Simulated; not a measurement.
The reference is BiOF (space group P4/nmm, No. 129; a = 3.737 Å, c = 6.163 Å).

Modification: cell and atoms relaxed at a pressure of 0.7 GPa.

Levels (PAW): PBEsol (420 eV, no SOC); PBEsol+SOC (420 eV, noncollinear with spin-orbit coupling).

The geometry is relaxed with PBEsol.

| Property | Result |
|---|---|
| PBEsol pressure | 7.0 kbar |
| PBEsol lowest conduction level above the VBM at special points | Z 3.19 eV; Γ 3.78 eV; R 4.04 eV; X 4.27 eV |
| PBEsol electron mass | 0.88 mₑ along k, 0.41 mₑ across (at Z) |

### Question
How does going to PBEsol+SOC change the pressure, lowest conduction level above the VBM at special points and electron mass?

### Answer
The pressure rises by 3.5 kbar to 10.5 kbar; the lowest conduction level above the VBM at special points becomes Z 2.77 eV; Γ 3.47 eV; R 3.66 eV; X 3.84 eV (PBEsol: Z 3.19 eV; Γ 3.78 eV; R 4.04 eV; X 4.27 eV); the electron mass becomes 0.90 mₑ along k, 0.53 mₑ across (at Z) (PBEsol: 0.88 mₑ along k, 0.41 mₑ across (at Z)).

Single points use the geometry relaxed with PBEsol. Differences between runs with and without spin-orbit coupling are approximate. Spin-orbit coupling, missing from the scalar runs, can matter with Bi. The levels and masses belong to the bands next to the band gap. Load acts through the strain it causes; cell and atoms are relaxed under it. Masses are band curvatures over ±0.01 Å⁻¹ around the edge. Along k means along the line from Γ to the band edge. Whether these cells are dynamically stable was not tested.
